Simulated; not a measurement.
**Worked sum: surface energy of the HfSiO4(100) slab, the mean of its two faces**

Subject: the surface energy of the HfSiO4(100) slab, the mean of its two faces. Reaction: 8 HfSiO4 (I4₁/amd) → cell A.

A: a slab of HfSiO4 (I4₁/amd) cut along (100), 48 atoms, rectangular cell of 6.65 × 6.01 Å (40.0 Å²), symmetry Pmna within 0.02 Å, 12.3 Å thick under 16 Å of vacuum, in-plane vectors held at the crystal's; planes from bottom to top: (O2 | Hf2Si2O4 | O2) × 4; all atoms within 0.5 Å of the crystal's sites, in a cell too small to show a reconstruction; the host is a cell whose start was taken from, or built on, an entry of a structure database, and that this text hasn't matched to a measured one; spin state with PBE: run without spin.

The program with PAW potentials; structures come from PBE relaxations, nuclei static, no net charge. The program runs with its default PAW set. Other levels take these structures. The lattices are those relaxed with PBE, so at other levels the solids can be strained, which adds to the spread. Larger cells are relaxed from a start prepared with the learned potential CHGNet, on a coarser mesh till forces fall under 0.03 eV/Å, which some starts already meet. A dispersion term (D3(BJ), or D4 for r2SCAN) was computed beside these levels and is taken off wherever the name lacks it. The PAW files were made for PBE and serve at the other functionals too. Space groups of crystals are read within 0.01 Å. The runs are scalar-relativistic, without spin-orbit coupling.

Total energies of the cells in eV, at zero smearing width. They compare only within one column; the weights balance every element.

| cell | atoms | weight | r2SCAN | LDA |
|---|---|---|---|---|
| A: HfSiO4(100) slab | 48 | +1 | -149247.95786 | -146522.35344 |
| HfSiO4 (I4₁/amd) | 12 | −4 | -37313.46439 | -36632.16928 |

r2SCAN: (-149247.95786) − 4 × (-37313.46439) = 5.8997 eV; dividing by 2 × 39.969 Å² and converting at 16.022 J/m² per eV/Å² gives 1.18 J/m².

LDA: (-146522.35344) − 4 × (-36632.16928) = 6.3237 eV; dividing by 2 × 39.969 Å² and converting at 16.022 J/m² per eV/Å² gives 1.27 J/m².
